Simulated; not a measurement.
Start of a relaxation of In-slab on MoSSe (a run towards one local minimum of the spacing) (MoSSe trigonal-prismatic (1H); with Se of the lower layer towards In of the upper; layers strained to one cell):

```yaml
crystal:
  lattice:
    - [3.21714, 0.00000, 0.00000]
    - [-1.60857, 2.78612, 0.00000]
    - [0.00000, 0.00000, 32.29100]
  atoms:
    - { symbol: S, position: [0.66667, 0.33333, 0.27872] }
    - { symbol: Mo, position: [0.33333, 0.66667, 0.32610] }
    - { symbol: Se, position: [0.66667, 0.33333, 0.37936] }
    - { symbol: In, position: [0.33333, 0.66667, 0.46917] }
    - { symbol: In, position: [0.00000, 0.00000, 0.55321] }
    - { symbol: In, position: [0.66667, 0.33333, 0.63724] }
    - { symbol: In, position: [0.33333, 0.66667, 0.72127] }
```

Method: PBE (plane waves to 420 eV, PAW). Spin–orbit coupling is left out; the runs are not spin-polarised. Its k-point mesh 15×15×1, Fermi–Dirac width 0.05 eV. A dipole correction is on.

Without a dispersion term the force test is met over a range of spacings. Held fixed: the whole cell; x and y of atoms 6, 7 are held; free forces relaxed under 0.012 eV/Å.

### Question
What does it relax into, and how much energy is released?

### Answer
The energy falls by 0.126 eV, and the end has space group P3m1, which the start had and the run cannot lower; the largest move of an atom within the cell is 0.897 Å (In7).

```yaml
crystal:
  lattice:
    - [3.21714, 0.00000, 0.00000]
    - [-1.60857, 2.78612, 0.00000]
    - [0.00000, 0.00000, 32.29100]
  atoms:
    - { symbol: S, position: [0.66667, 0.33333, 0.25549] }
    - { symbol: Mo, position: [0.33333, 0.66667, 0.30315] }
    - { symbol: Se, position: [0.66667, 0.33333, 0.35642] }
    - { symbol: In, position: [0.33333, 0.66667, 0.47601] }
    - { symbol: In, position: [0.00000, 0.00000, 0.56720] }
    - { symbol: In, position: [0.66667, 0.33333, 0.65775] }
    - { symbol: In, position: [0.33333, 0.66667, 0.74904] }
```
